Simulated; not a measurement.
A short convergence ladder for KNbO3 (P4mm, 5 atoms in the cell)

```yaml
crystal:
  lattice:
    - [4.03303, 0.00000, 0.00000]
    - [0.00000, 4.03303, 0.00000]
    - [0.00000, 0.00000, 4.13084]
  atoms:
    - { symbol: K, position: [0.50000, 0.50000, 0.51205] }
    - { symbol: Nb, position: [0.00000, 0.00000, 0.01492] }
    - { symbol: O, position: [0.50000, 0.00000, 0.97414] }
    - { symbol: O, position: [0.00000, 0.50000, 0.97414] }
    - { symbol: O, position: [0.00000, 0.00000, 0.47165] }
```

Base method: PBE (plane waves, PAW).

Base settings: basis.ecutwfc = 420 eV; kpoints.mp_grid.grid = 6 6 6; hamiltonian.xc = pbe; hamiltonian.pseudopotentials = {kind: paw} (the program's default PAW files); scf.occupations.method = fermi_dirac; scf.occupations.width = 0.01 eV.

**The width of Fermi-Dirac smearing**

The mesh stays at the base's, so the ladder's end is converged at best in this setting alone.

Only quantities that move along the ladder and can be compared are tabulated.

```csv
scf.occupations.width,free energy less the last step's (meV/atom),pressure (GPa),largest difference of a force vector from the last step's (eV/Å)
1 eV,-273.02,5.14,1.532
0.5 eV,-23.87,-1.58,0.329
0.2 eV,-0.23,-2.72,0.005
0.1 eV,0.00,-2.73,0.000
0.02 eV,0.00,-2.74,0.000
```

Widest scf.occupations.width that holds the free energy within 2 meV/atom of the last step, with all finer ones: 0.2 eV; the step before is off by 24 meV/atom.

Widest scf.occupations.width that holds the pressure within 0.1 GPa of the last step, with all finer ones: 0.2 eV; the step before is off by 1.2 GPa.

Widest scf.occupations.width that holds the forces within 0.01 eV/Å of the last step, with all finer ones: 0.2 eV; the step before is off by 0.33 eV/Å.

On the base run: the starting cell comes from a database of computed structures (which also holds hypothetical and non-ambient phases and stackings), without a prior relaxation at this level. Its lattice was rescaled by up to half a per cent. One atom was moved a little off its site on purpose. The program's pressure includes its estimate of the finite-basis (Pulay) stress.

Keys are those of the program.
